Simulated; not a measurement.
Electronic density of states of amorphous germanium telluride (Ge24Te24), density 5.69 g/cm³, on a 2×2×2 Γ-centred mesh with a Gaussian width of 0.1 eV; energies count from the Fermi level. Cell and mesh are small, so fine structure isn't converged. Calculation: PBE, scalar-relativistic without spin-orbit coupling, PAW (unnamed code default set, large-core Te) (plane waves to 420 eV). Sampling: a 2×2×2 Γ-centred mesh; Fermi-Dirac width 0.05 eV; no spin polarisation. The levels at the Fermi energy are partly filled. A closed spacing in one fast-quenched cell at PBE doesn't show the material to be a metal.

It comes from a first-principles melt-quench run, relaxed afterwards. The hot cell started wider than the set density and was brought back towards it in steps. It is a model cell: composition and starting density were chosen by hand, and all elements were melted together. No dispersion term was used. Its density started from a set value of 5.69 and ended at 5.69 g/cm³. The quench (nominally 130 K/ps over its main leg) was far faster than any real one, so the model tends to hold more defects than a real film. A cell of this size samples the disorder only roughly. The volume was held where the preparation left it and the shape relaxed, at a PBE pressure of 1.5 GPa. Stress components on the final sampling reach 1.6 GPa. On a 2×2×2 Γ-centred mesh force components of up to 0.33 eV/Å stay, since the relaxation ran on one k-point at (1/4, 1/4, 1/4).

```tsv
E - EF (eV)	states/(eV atom)
-12.00	0.43
-11.90	0.39
-11.80	0.40
-11.70	0.48
-11.60	0.51
-11.50	0.54
-11.40	0.52
-11.30	0.47
-11.20	0.46
-11.10	0.59
-11.00	0.59
-10.90	0.49
-10.80	0.41
-10.70	0.31
-10.60	0.20
-10.50	0.21
-10.40	0.23
-10.30	0.10
-10.20	0.01
-10.10	0.00
-10.00	0.00
-9.90	0.03
-9.80	0.09
-9.70	0.16
-9.60	0.24
-9.50	0.25
-9.40	0.24
-9.30	0.19
-9.20	0.14
-9.10	0.14
-9.00	0.21
-8.90	0.33
-8.80	0.38
-8.70	0.34
-8.60	0.28
-8.50	0.25
-8.40	0.18
-8.30	0.23
-8.20	0.32
-8.10	0.35
-8.00	0.41
-7.90	0.36
-7.80	0.24
-7.70	0.29
-7.60	0.31
-7.50	0.25
-7.40	0.35
-7.30	0.42
-7.20	0.38
-7.10	0.37
-7.00	0.34
-6.90	0.29
-6.80	0.28
-6.70	0.24
-6.60	0.21
-6.50	0.24
-6.40	0.19
-6.30	0.12
-6.20	0.17
-6.10	0.14
-6.00	0.04
-5.90	0.00
-5.80	0.00
-5.70	0.00
-5.60	0.00
-5.50	0.00
-5.40	0.00
-5.30	0.00
-5.20	0.00
-5.10	0.03
-5.00	0.14
-4.90	0.25
-4.80	0.35
-4.70	0.45
-4.60	0.49
-4.50	0.50
-4.40	0.59
-4.30	0.62
-4.20	0.67
-4.10	0.59
-4.00	0.59
-3.90	0.56
-3.80	0.55
-3.70	0.57
-3.60	0.60
-3.50	0.60
-3.40	0.66
-3.30	0.63
-3.20	0.65
-3.10	0.69
-3.00	0.75
-2.90	0.75
-2.80	0.72
-2.70	0.70
-2.60	0.73
-2.50	0.70
-2.40	0.64
-2.30	0.71
-2.20	0.79
-2.10	0.78
-2.00	0.68
-1.90	0.73
-1.80	0.76
-1.70	0.73
-1.60	0.71
-1.50	0.67
-1.40	0.66
-1.30	0.69
-1.20	0.67
-1.10	0.73
-1.00	0.70
-0.90	0.56
-0.80	0.51
-0.70	0.54
-0.60	0.59
-0.50	0.55
-0.40	0.51
-0.30	0.38
-0.20	0.26
-0.10	0.23
0.00	0.20
0.10	0.18
0.20	0.19
0.30	0.20
0.40	0.24
0.50	0.30
0.60	0.34
0.70	0.39
0.80	0.45
0.90	0.47
1.00	0.49
1.10	0.60
1.20	0.59
1.30	0.60
1.40	0.62
1.50	0.56
1.60	0.55
1.70	0.63
1.80	0.71
1.90	0.70
2.00	0.63
2.10	0.63
2.20	0.72
2.30	0.72
2.40	0.65
2.50	0.70
2.60	0.73
2.70	0.71
```
